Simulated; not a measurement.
**Response to strain in Pt**

Take Pt in the fcc (Cu type) structure (space group Fm-3m, No. 225; relaxed with 0.1 eV smearing) as the base.

```
CELL_PARAMETERS angstrom
      0.00000     1.97088     1.97088
      1.97088     0.00000     1.97088
      1.97088     1.97088     0.00000
ATOMIC_POSITIONS crystal
  Pt 0.00000 0.00000 0.00000
```

Cartesian axes are those of the cell as printed.

Strains are applied to the cell and any free atomic positions relax; under biaxial strain the out-of-plane vector relaxes too.

The values are results of r2SCAN/PAW, without spin-orbit coupling, not measurements.

Candidates:
(a) biaxial strain +2.50 %, plane normal [111], relaxed out of plane
(b) biaxial strain +1.67 %, plane normal [111], relaxed out of plane
(c) biaxial strain +0.42 %, plane normal [111], relaxed out of plane
(d) biaxial strain +2.08 %, plane normal [111], relaxed out of plane
(e) biaxial strain +1.25 %, plane normal [111], relaxed out of plane

**Question.** Order them by out-of-plane strain, highest first.

**Answer.** (c) biaxial strain +0.42 %, plane normal [111], relaxed out of plane (-0.51 %), (e) biaxial strain +1.25 %, plane normal [111], relaxed out of plane (-1.47 %), (b) biaxial strain +1.67 %, plane normal [111], relaxed out of plane (-1.94 %), (d) biaxial strain +2.08 %, plane normal [111], relaxed out of plane (-2.38 %), (a) biaxial strain +2.50 %, plane normal [111], relaxed out of plane (-2.83 %)

No phonon test of stability was made. The final runs are not spin-polarised. Pt lies near a magnetic instability that expansion can trigger; it was not tested.
